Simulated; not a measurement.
We consider β-phase InSe (model structure), described by PBE-D4 (PAW).

Rigid layers of the crystal as relaxed at this level are moved apart or together:

| run | layer repeat (Å) | energy against free layers (meV/Å²) | gap on the mesh (eV) |
|---|---|---|---|
| 1 | 8.02 | -15.56 | 0.241 |
| 2 | 8.17 | -17.64 | 0.276 |
| 3 | 8.32 | -18.39 | 0.348 |
| 4 | 8.52 | -18.08 | 0.474 |
| 5 | 8.82 | -16.12 | 0.682 |
| 6 | 9.32 | -11.85 | 0.995 |
| 7 | 10.32 | -5.63 | 1.361 |
| 8 | 12.32 | -1.50 | 1.571 |

The lowest energy of these points lies at a layer repeat of 8.32 Å.

Spin–orbit coupling is not included.

A model structure was made by putting elements into a prototype or built by hand; it is no filed structure, need not be a known phase, and can be a saddle point held by its symmetry.
